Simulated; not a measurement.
A 128-atom cell of N vacancy + 1 H in bulk hexagonal BN (AA'), charge −1, off equilibrium (a step of a relaxation). Method: PBE-D3(BJ), PAW (plane waves to 420 eV). 2×2×2 Γ-centred k-points, spin-polarised from a moment of 1 μB. The relaxation began from the geometry relaxed at the charge before, with small random moves. Other starts of this defect can end lower.

```
128
Lattice="10.026 0.000 0.000 -5.013 8.683 0.000 0.000 0.000 13.242" Properties=species:S:1:pos:R:3 pbc="T T T"
B      0.008     1.822     1.598
B      1.056     0.325     5.112
N      1.260     1.095     1.611
B      0.002     1.463     8.286
B      1.258     0.684    11.571
N      0.006     1.407    11.560
N      1.254     0.743     8.323
B     -1.243     3.990     1.585
B      0.009     2.631     4.504
N     -1.242     3.272     4.882
N      0.011     3.273     1.491
B     -1.252     3.634     8.274
B      0.005     2.854    11.555
N     -1.249     3.578    11.550
N      0.001     2.909     8.276
B     -2.500     6.159     1.694
B     -1.246     4.712     4.983
N     -2.509     5.414     5.027
N     -1.246     5.436     1.644
B     -2.506     5.807     8.290
B     -1.249     5.024    11.562
N     -2.502     5.749    11.571
N     -1.252     5.082     8.286
B     -3.756     8.333     1.691
B     -2.520     6.864     5.043
N     -3.787     7.560     5.070
N     -2.501     7.604     1.707
B     -3.759     7.980     8.301
B     -2.502     7.195    11.579
N     -3.755     7.920    11.580
N     -2.505     7.254     8.305
B      2.512     1.816     1.647
B      3.709     0.361     5.039
N      2.391     1.063     5.051
N      3.767     1.091     1.690
B      2.505     1.465     8.297
B      3.765     0.683    11.580
N      2.512     1.408    11.570
N      3.761     0.741     8.306
B      1.262     3.990     1.584
B      2.472     2.507     4.966
N      1.251     3.271     4.888
N      2.513     3.264     1.628
B      1.254     3.634     8.273
B      2.511     2.854    11.565
N      1.259     3.578    11.552
N      2.508     2.913     8.289
B      0.007     6.159     1.667
B      1.255     4.709     4.987
N      0.004     5.447     4.988
N      1.261     5.435     1.644
B      0.001     5.805     8.285
B      1.258     5.024    11.563
N      0.004     5.748    11.565
N      1.255     5.082     8.284
B     -1.248     8.328     1.705
B      0.005     6.892     5.023
N     -1.267     7.601     5.041
N      0.007     7.604     1.701
B     -1.252     7.977     8.301
B      0.005     7.194    11.578
N     -1.248     7.919    11.581
N      0.002     7.252     8.303
B      5.021     1.815     1.697
B      6.330     0.363     5.039
N      5.018     1.061     5.026
N      6.275     1.091     1.690
B      5.013     1.464     8.296
B      6.271     0.683    11.579
N      5.018     1.407    11.579
N      6.266     0.741     8.307
B      3.767     3.986     1.684
B      5.018     2.502     5.011
N      3.750     3.211     4.998
N      5.021     3.260     1.693
B      3.760     3.637     8.285
B      5.018     2.853    11.575
N      3.765     3.578    11.571
N      5.014     2.912     8.295
B      2.515     6.159     1.694
B      3.756     4.658     5.009
N      2.518     5.415     5.030
N      3.767     5.432     1.700
B      2.508     5.807     8.288
B      3.765     5.024    11.576
N      2.512     5.749    11.573
N      3.761     5.084     8.294
B      1.262     8.328     1.705
B      2.534     6.865     5.046
N      1.277     7.600     5.042
N      2.514     7.604     1.707
B      1.254     7.978     8.300
B      2.512     7.195    11.579
N      1.258     7.919    11.581
N      2.508     7.254     8.305
B      7.529     1.816     1.647
B      8.981     0.326     5.106
N      7.645     1.069     5.047
N      8.779     1.093     1.610
B      7.522     1.465     8.299
B      8.779     0.683    11.571
N      7.524     1.407    11.569
N      8.774     0.741     8.323
B      6.276     3.986     1.685
B      7.561     2.508     4.962
N      6.285     3.211     4.995
N      7.529     3.263     1.629
B      6.267     3.636     8.286
B      7.524     2.854    11.563
N      6.271     3.578    11.569
N      7.520     2.913     8.290
B      5.021     6.160     1.716
B      6.278     4.657     5.007
N      5.018     5.360     5.019
N      6.274     5.432     1.700
B      5.014     5.809     8.292
B      6.271     5.025    11.574
N      5.017     5.749    11.579
N      6.267     5.083     8.294
B      3.768     8.331     1.690
B      5.019     6.793     5.056
N      3.801     7.560     5.072
N      5.020     7.602     1.699
B      3.761     7.979     8.300
B      5.018     7.196    11.582
N      3.765     7.919    11.580
N      5.014     7.255     8.311
H      0.013     1.879     3.598
```

Q: Which atoms (counted from 1) feel the largest forces, and how much energy is released by the end of this relaxation?

A: 
| atom | Fx | Fy | Fz | size (eV/Å) |
|---|---|---|---|---|
| B9 | -0.19 | 0.24 | 0.13 | 0.33 |
| H128 | -0.01 | -0.09 | -0.20 | 0.22 |
| N98 | -0.02 | -0.20 | -0.01 | 0.20 |
Relaxation lowers the energy by 0.10 eV.
